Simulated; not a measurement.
**CsCl-type AuZn (cubic form, which distorts at low temperature)**

Level of theory: PBEsol (plane waves, PAW).

Numerical settings: plane-wave cutoff 520 eV, 18×18×18 k mesh, Fermi–Dirac smearing 0.05 eV, scalar-relativistic PAW data made under PBE.

Cell: relaxed at this level.

| Property | Result |
|---|---|
| volume per atom | 15.31 Å³/atom |
| bulk modulus | 143 GPa |
| equilibrium lattice constant a | 3.129 Å |
| band gap | zero (no gap) |
| pressure derivative B′ of the bulk modulus | 5.4 |

Measured, for comparison: bulk modulus 131 GPa (temperature not stated, not corrected to a static lattice; as tabulated in Nepal et al. (2020), arXiv:2007.11150). Computed (rounded) less measured: bulk modulus +9 %. A static lattice is as a rule a little smaller and stiffer than an uncorrected measurement, which can account for part of this.

Note: symmetry holds this phase in the static calculation, where it need not be a minimum.

Spin–orbit coupling is not included; it can shift volumes and moduli of such heavy elements.

The computed numbers hold no vibrational or temperature effects.

Cost on a shared machine: around 70 core-seconds (rough).
